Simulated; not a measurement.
# Response to strain in MgSe

Start from MgSe in the rock salt structure (space group Fm-3m, No. 225).

```yaml
crystal:
  lattice:
    - [0.00000, 2.72478, 2.72478]
    - [2.72478, 0.00000, 2.72478]
    - [2.72478, 2.72478, 0.00000]
  atoms:
    - { symbol: Mg, position: [0.00000, 0.00000, 0.00000] }
    - { symbol: Se, position: [0.50000, 0.50000, 0.50000] }
```

Cartesian axes are those of the cell as printed.

Strains are applied to the cell and any free atomic positions relax; under biaxial strain the out-of-plane vector relaxes too.

All numbers come from PBEsol (PAW, no spin-orbit coupling).

| biaxial strain, plane normal [001], relaxed out of plane (%) | out-of-plane strain (%) |
|---|---|
| 0 | 0.00 |
| 0.5 | ? |
| 1 | -0.52 |
| 1.5 | -0.77 |
| 2 | -1.03 |
| 2.5 | -1.27 |
| 3 | -1.52 |

Fit ε⊥ = −νε + γε² (strains in %) to the rows shown and predict the withheld row.

Least squares on the printed values gives ν = 0.52 (the biaxial Poisson response) and γ = 0.006 (largest residual 0.00 %); this predicts -0.26 %, and the run gives -0.26 %, in agreement.

No phonon test of stability was made.
